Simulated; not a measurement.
Cell and atoms of amorphous hafnium silicate (Hf6Si14O40): The frame is taken from the quench, at a set temperature of 300 K (mean kinetic temperature of the stretch 340 K), run with the CHGNet potential and a short-range wall. O atoms were pushed apart under 1.9 Å during the dynamics, to hinder bonds among them. The volume is set by the preparation, not predicted. It is a model cell: composition and starting density were chosen by hand, and all elements were melted together. The stretch lasted under a few ps.

```yaml
crystal:
  lattice:
    - [9.29554, 0.00000, 0.00000]
    - [0.00000, 9.29554, 0.00000]
    - [0.00000, 0.00000, 9.29554]
  atoms:
    - { symbol: Hf, position: [0.19545, 0.19484, 0.93677] }
    - { symbol: Hf, position: [0.95769, 0.70807, 0.47094] }
    - { symbol: Hf, position: [0.70043, 0.19312, 0.49496] }
    - { symbol: Hf, position: [0.21995, 0.00276, 0.42322] }
    - { symbol: Hf, position: [0.78768, 0.65109, 0.09801] }
    - { symbol: Hf, position: [0.81218, 0.11859, 0.96918] }
    - { symbol: Si, position: [0.95054, 0.36578, 0.48777] }
    - { symbol: Si, position: [0.28641, 0.32704, 0.23925] }
    - { symbol: Si, position: [0.98458, 0.00573, 0.71915] }
    - { symbol: Si, position: [0.60611, 0.36848, 0.18425] }
    - { symbol: Si, position: [0.25042, 0.61717, 0.94576] }
    - { symbol: Si, position: [0.41461, 0.43686, 0.75822] }
    - { symbol: Si, position: [0.84061, 0.93229, 0.29429] }
    - { symbol: Si, position: [0.47766, 0.97169, 0.66776] }
    - { symbol: Si, position: [0.23361, 0.49785, 0.50843] }
    - { symbol: Si, position: [0.75796, 0.78804, 0.73856] }
    - { symbol: Si, position: [0.46293, 0.99123, 0.98362] }
    - { symbol: Si, position: [0.98396, 0.44508, 0.95818] }
    - { symbol: Si, position: [0.31243, 0.78446, 0.12796] }
    - { symbol: Si, position: [0.74571, 0.48156, 0.72373] }
    - { symbol: O, position: [0.25608, 0.84396, 0.27893] }
    - { symbol: O, position: [0.75681, 0.63754, 0.64214] }
    - { symbol: O, position: [0.61719, 0.85747, 0.66679] }
    - { symbol: O, position: [0.28073, 0.18825, 0.35400] }
    - { symbol: O, position: [0.92488, 0.51107, 0.38945] }
    - { symbol: O, position: [0.97681, 0.27189, 0.93121] }
    - { symbol: O, position: [0.71584, 0.00986, 0.38569] }
    - { symbol: O, position: [0.54207, 0.12813, 0.63515] }
    - { symbol: O, position: [0.10645, 0.04162, 0.60822] }
    - { symbol: O, position: [0.43900, 0.34641, 0.15320] }
    - { symbol: O, position: [0.20357, 0.78762, 0.97387] }
    - { symbol: O, position: [0.39050, 0.92445, 0.52594] }
    - { symbol: O, position: [0.92042, 0.83502, 0.67365] }
    - { symbol: O, position: [0.75428, 0.76016, 0.91494] }
    - { symbol: O, position: [0.47258, 0.84389, 0.09038] }
    - { symbol: O, position: [0.25159, 0.46922, 0.33751] }
    - { symbol: O, position: [0.86979, 0.97864, 0.13224] }
    - { symbol: O, position: [0.13329, 0.51097, 0.88095] }
    - { symbol: O, position: [0.31564, 0.60494, 0.11940] }
    - { symbol: O, position: [0.71756, 0.27682, 0.08011] }
    - { symbol: O, position: [0.33776, 0.08770, 0.05411] }
    - { symbol: O, position: [0.33308, 0.30094, 0.82089] }
    - { symbol: O, position: [0.63882, 0.33252, 0.35345] }
    - { symbol: O, position: [0.83188, 0.09455, 0.71747] }
    - { symbol: O, position: [0.10214, 0.40123, 0.58184] }
    - { symbol: O, position: [0.61881, 0.05577, 0.95859] }
    - { symbol: O, position: [0.03793, 0.02215, 0.88454] }
    - { symbol: O, position: [0.62691, 0.54108, 0.14831] }
    - { symbol: O, position: [0.84544, 0.51240, 0.86153] }
    - { symbol: O, position: [0.38554, 0.46105, 0.58619] }
    - { symbol: O, position: [0.58876, 0.42246, 0.76462] }
    - { symbol: O, position: [0.00212, 0.90829, 0.37633] }
    - { symbol: O, position: [0.95648, 0.52785, 0.10326] }
    - { symbol: O, position: [0.80271, 0.76052, 0.29562] }
    - { symbol: O, position: [0.17040, 0.30509, 0.11229] }
    - { symbol: O, position: [0.39387, 0.96063, 0.82220] }
    - { symbol: O, position: [0.91188, 0.21399, 0.41886] }
    - { symbol: O, position: [0.38328, 0.59634, 0.84029] }
    - { symbol: O, position: [0.81939, 0.36769, 0.61733] }
    - { symbol: O, position: [0.16454, 0.66284, 0.52046] }
```

Method: PBE, scalar-relativistic without spin-orbit coupling (plane waves to 420 eV, PAW). Sampling: the zone centre alone; Fermi-Dirac width 0.02 eV; no spin polarisation.

Question: What static pressure (without the ions' kinetic part) does the frame have on this sampling and cutoff?

Answer: 3.48 GPa

Question: Give the DFT forces beside those of the CHGNet potential, and the mean absolute difference of the components.

Answer: 
```tsv
atom	Fx	Fy	Fz	Fx CHGNet	Fy CHGNet	Fz CHGNet
Hf1	-0.05	-2.13	-0.29	-0.10	-1.82	0.10
Hf2	0.99	-0.24	0.43	1.03	-0.29	0.09
Hf3	-0.47	-1.99	1.23	-0.36	-1.77	1.13
Hf4	0.28	-1.45	0.37	0.11	-1.38	0.42
Hf5	-0.21	1.79	0.17	-0.49	1.66	0.31
Hf6	1.11	-0.38	0.55	1.17	-0.47	0.60
Si7	1.39	1.25	0.31	1.28	1.15	0.39
Si8	0.83	-0.27	1.06	0.67	-0.38	0.96
Si9	-0.80	0.32	-0.03	-0.90	0.34	0.03
Si10	1.21	-0.25	-0.09	1.13	-0.11	-0.21
Si11	0.88	1.71	2.67	0.80	1.33	2.07
Si12	0.53	1.84	-0.36	0.60	1.80	-0.31
Si13	0.73	1.23	0.25	0.58	0.97	0.42
Si14	1.07	-0.48	-0.74	1.07	-0.63	-0.80
Si15	-0.80	0.81	-0.63	-0.82	0.92	-0.38
Si16	-1.44	0.19	1.27	-1.21	0.00	0.98
Si17	-0.35	-1.24	0.06	-0.14	-1.08	0.25
Si18	0.24	0.03	-1.80	0.25	-0.18	-1.92
Si19	-1.23	-1.04	0.79	-0.93	-0.59	1.00
Si20	-0.64	0.22	0.32	-0.67	0.10	0.30
O21	-0.16	0.53	-0.72	-0.10	0.69	-0.68
O22	0.44	-0.73	-0.91	0.30	-0.78	-0.81
O23	0.23	0.34	0.89	0.20	0.47	1.02
O24	0.07	0.99	-0.93	0.00	0.83	-0.88
O25	0.04	0.13	0.97	-0.03	0.23	0.89
O26	0.09	1.61	-0.05	-0.06	1.56	0.02
O27	0.05	0.36	0.06	-0.01	0.42	0.08
O28	0.78	1.38	-0.74	0.87	1.48	-0.72
O29	1.13	0.25	-0.58	1.24	0.02	-0.84
O30	-0.81	-0.87	0.26	-0.98	-0.90	0.21
O31	0.51	-0.28	0.68	0.53	-0.32	0.76
O32	-1.33	0.25	0.13	-1.50	0.27	0.04
O33	0.17	0.11	0.17	0.22	0.27	0.35
O34	0.07	1.11	-1.63	0.10	0.84	-1.53
O35	0.63	1.38	-1.25	0.46	1.24	-1.22
O36	-0.09	-0.80	0.39	-0.07	-0.90	0.26
O37	-0.34	1.01	-1.21	-0.37	1.11	-1.43
O38	-2.38	-1.33	0.32	-2.30	-1.38	0.43
O39	-0.64	0.36	-1.89	-0.76	0.32	-1.71
O40	0.06	0.74	0.48	0.11	0.76	0.51
O41	-0.44	0.01	0.20	-0.39	0.03	-0.04
O42	-0.10	-0.23	0.01	-0.19	-0.18	0.04
O43	-0.55	0.18	-0.23	-0.38	0.06	-0.08
O44	-0.04	-0.20	0.80	-0.19	-0.06	0.61
O45	-0.93	-1.16	-0.78	-0.84	-1.09	-0.84
O46	-0.87	-0.80	-0.38	-0.80	-0.76	-0.43
O47	0.32	0.19	0.28	0.32	0.18	0.23
O48	0.11	-0.64	0.05	0.45	-0.49	0.11
O49	0.67	-1.09	1.04	0.76	-0.93	1.03
O50	-0.56	0.25	0.22	-0.56	0.22	0.22
O51	1.02	0.01	0.20	0.96	0.05	0.21
O52	-0.76	-0.36	0.46	-0.40	-0.24	0.49
O53	0.04	0.42	1.15	0.21	0.16	0.99
O54	-0.06	-1.65	-0.41	-0.13	-1.72	-0.31
O55	-0.66	0.54	0.25	-0.64	0.49	0.15
O56	0.12	-0.08	-0.51	0.11	-0.03	-0.40
O57	0.71	0.34	0.12	0.55	0.36	0.14
O58	1.21	-1.63	-1.62	1.15	-1.47	-1.53
O59	0.07	-0.61	-0.78	0.02	-0.45	-0.78
O60	-1.09	0.06	-0.04	-0.95	0.04	0.00
```
(forces in eV/Å)
Mean absolute difference 0.111 eV/Å against an r.m.s. DFT component of 0.84 eV/Å.
